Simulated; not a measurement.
Structure of partly ordered Ti27O56 on rock-salt TiN (001) (periodic cell): The frame is taken from a snapshot of dynamics held at 300 K (mean kinetic temperature of the stretch 320 K), run with the CHGNet potential and a short-range wall. O and N atoms were pushed apart under 1.9 Å during the dynamics, to hinder bonds among them. The film was packed at a set density and make-up, and crystal atoms are held in the hot stages. The stretch lasted under a few ps.

```xyz
155
Lattice="9.0090 0.0000 0.0000 0.0000 9.0090 0.0000 0.0000 0.0000 21.2743" Properties=species:S:1:pos:R:3 pbc="T T T"
N      0.0806     0.0062     0.4066
N      0.0044     2.8857     0.4373
N      0.0323     5.9231     0.3626
N      3.0527     8.8710     0.3146
N      2.9147     2.8193     0.4801
N      2.9322     5.8054     0.3946
N      6.0491     8.8012     0.4144
N      6.0393     2.9088     0.2348
N      6.0591     5.8500     0.3952
N      1.5444     1.3639     2.5141
N      1.4934     4.3759     2.4756
N      1.5918     7.4127     2.4041
N      4.4842     1.3659     2.4188
N      4.6785     4.3912     2.3658
N      4.5352     7.3350     2.4899
N      7.5087     1.3405     2.5637
N      7.5851     4.3468     2.3923
N      7.4278     7.3757     2.4811
N      9.0012     8.7173     4.5487
N      8.9640     2.7769     4.6427
N      0.0274     5.8847     4.6116
N      3.0978     8.8662     4.6759
N      3.0775     3.0099     4.6105
N      2.9192     5.8695     4.5655
N      6.0189     8.8574     4.5964
N      6.1117     2.9751     4.5648
N      6.0943     5.8890     4.6136
N      1.5944     1.4715     6.7380
N      1.4416     4.4547     6.6224
N      1.6093     7.5209     6.5989
N      4.5849     1.4552     6.5997
N      4.4605     4.4472     6.6933
N      4.5382     7.4432     6.7331
N      7.5409     1.5453     6.5893
N      7.4777     4.4075     6.7276
N      7.5527     7.4559     6.6410
Ti     1.4303     1.4519     0.4425
Ti     1.5566     4.2715     0.4331
Ti     1.5478     7.4268     0.3639
Ti     4.6008     1.2867     0.3596
Ti     4.5216     4.1807     0.4130
Ti     4.6153     7.2710     0.4478
Ti     7.6413     1.3598     0.3142
Ti     7.4980     4.4662     0.3157
Ti     7.6173     7.3423     0.0935
Ti     0.0333     8.7564     2.4475
Ti     0.0160     2.8392     2.5008
Ti     0.0984     5.8944     2.5080
Ti     3.0523     8.9362     2.4264
Ti     2.9272     2.8530     2.4669
Ti     3.0463     5.8996     2.3829
Ti     6.0631     8.8698     2.4440
Ti     6.0395     2.8865     2.5778
Ti     6.1060     5.8964     2.6068
Ti     1.5623     1.4057     4.5745
Ti     1.4919     4.3261     4.5577
Ti     1.6576     7.3826     4.5384
Ti     4.5750     1.4225     4.5860
Ti     4.5561     4.4312     4.6750
Ti     4.5157     7.2854     4.8098
Ti     7.4401     1.3697     4.6529
Ti     7.6085     4.3477     4.5941
Ti     7.4676     7.3515     4.6268
Ti     0.0572     9.0000     6.6177
Ti     9.0000     3.0652     6.7731
Ti     0.0961     5.9220     6.6889
Ti     2.9886     9.0018     6.7501
Ti     3.0840     2.8957     6.8051
Ti     2.9518     5.9347     6.7119
Ti     6.0485     8.9885     6.7525
Ti     5.9841     2.9663     6.9045
Ti     6.1453     5.9437     6.8109
Ti     5.4788     8.1684    15.9045
Ti     7.6067     7.7353     8.9038
Ti     3.1269     8.6792    19.4895
Ti     2.8424     8.6650    11.0226
Ti     1.4452     1.7064    12.6813
Ti     8.9316     1.7529    15.7495
Ti     2.4135     7.1563    13.9056
Ti     0.3023     5.0598    15.7991
Ti     2.8813     5.6067    10.6509
Ti     5.9747     0.0025    11.2063
Ti     3.0311     0.9798    16.3233
Ti     4.3036     4.1560    13.1125
Ti     3.0571     5.7479    19.4398
Ti     7.0692     4.9508    12.8080
Ti     3.7375     5.4334    15.8760
Ti     7.7826     3.0684    10.0848
Ti     5.8068     2.5577    15.9882
Ti     4.5268     2.5977     9.9607
Ti     1.5002     1.2309     8.8094
Ti     8.1733     7.7959    13.5244
Ti     7.6798     1.9482    12.8206
Ti     6.7527     5.9379    17.7807
Ti     0.0237     6.0315    10.6643
Ti     4.3887     7.4897     8.7284
Ti     6.1663     3.1287    18.9582
Ti     7.4139     0.2520    18.3932
Ti     3.0497     2.7189    19.0776
O      1.9339     1.2906    19.6701
O      0.2684     3.3390    16.4915
O      3.2176     5.8696     8.7525
O      8.4781     6.3317    12.4383
O      5.8308     3.0827     8.8024
O      4.2204     4.1172    11.0188
O      2.7465     8.7095    12.8643
O      1.6889     1.1271    10.7590
O      3.1647     8.7532    17.6519
O      0.2349     2.6156    13.9335
O      4.7077     0.9963    15.4883
O      4.3584     7.4348    10.7187
O      5.4799     5.7668    13.0954
O      7.4823     1.6151    19.7264
O      6.2729     3.2450    12.8943
O      4.7522     3.8925    15.0773
O      5.3640     6.1540    16.4823
O      7.1271     1.9540    14.9512
O      1.8586     7.2753    19.6442
O      4.4119     4.0448    19.5707
O      8.8975     2.7553    11.5490
O      1.9736     5.2551    15.1397
O      6.2947     0.1006    12.8993
O      3.0544     2.5614    17.2752
O      1.6745     7.1613    10.7936
O      6.1052     4.0328    17.2914
O      6.2383     1.7032    17.6701
O      4.3606     0.9176    10.8113
O      0.6863     7.4175    14.5191
O      1.6190     0.9408    15.2038
O      1.7888     4.3429    19.7161
O      7.8461     7.8761    19.7138
O      7.2051     4.6808    19.3666
O      7.4045     4.6573    10.8491
O      0.0153     2.7629     8.7381
O      8.8902     0.3198    12.7617
O      3.7355     7.3077    15.1459
O      8.3022     5.9853    17.0346
O      6.9325     1.5582    10.7014
O      3.0581     2.7409     8.8224
O      2.8962     2.8454    12.9122
O      6.0147     6.2798     8.6335
O      6.9604     7.7405    14.9052
O      3.0518     5.4815    17.5143
O      4.3931     1.3909    19.6128
O      5.8551     8.8912     8.7798
O      2.9308     8.8631     8.8746
O      2.9966     5.7351    12.7059
O      7.5531     7.8524    10.7745
O      4.3947     7.2682    19.6761
O      8.8132     0.5776    17.2550
O      8.0267     4.9950    14.4629
O      0.1029     0.0278     8.6474
O      6.3829     8.0464    17.5309
O      8.7644     6.2760     8.7144
O      1.2516     4.7251    10.4814
```

Computed with PBE, scalar-relativistic without spin-orbit coupling (plane waves to 420 eV, PAW). Sampling: a 2×2×1 Γ-centred mesh; Fermi-Dirac width 0.1 eV; no spin polarisation.

**Question.** What static pressure (without the ions' kinetic part) does the frame have on this sampling and cutoff?

**Answer.** -0.02 GPa

**Question.** Which atoms bear the largest forces, and how large is the r.m.s. force component?

**Answer.** Ti98 (2.78 eV/Å along [0.90, 0.38, 0.23]), Ti73 (2.78 eV/Å along [0.34, -0.86, -0.39]), Ti60 (2.78 eV/Å along [0.07, 0.51, -0.85]), Ti80 (2.68 eV/Å along [-0.64, -0.31, -0.70]), Ti38 (2.28 eV/Å along [-0.65, 0.50, -0.57]), Ti99 (2.28 eV/Å along [-0.69, -0.32, 0.64]), O131 (2.17 eV/Å along [-0.28, -0.07, -0.96]), N14 (2.12 eV/Å along [-0.78, -0.15, 0.61]). The r.m.s. component is 0.73 eV/Å.
